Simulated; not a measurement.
**Cohesive energy of BaS3 (P-42₁m, No. 113) at several levels of theory**

No measured value is used here.

```tsv
level (code)	value (eV/atom)	cell (Å³/atom)
LDA	4.67	22.76
PBE	3.85	25.50
PBEsol	4.22	23.64
r²SCAN	4.01	25.19
HSE06	3.78	25.14
PBE0	3.78	25.09
Hartree–Fock	2.39	29.00
```

Density-functional levels without +SOC have no spin–orbit coupling, which shifts binding energies of heavy elements. Each level is taken at its own relaxed cell. Cutoffs and k meshes differ between the levels. The program's density-functional and Hartree–Fock values are scalar-relativistic unless marked +SOC, with PAW data made under PBE.

The program is a code for electronic structure.
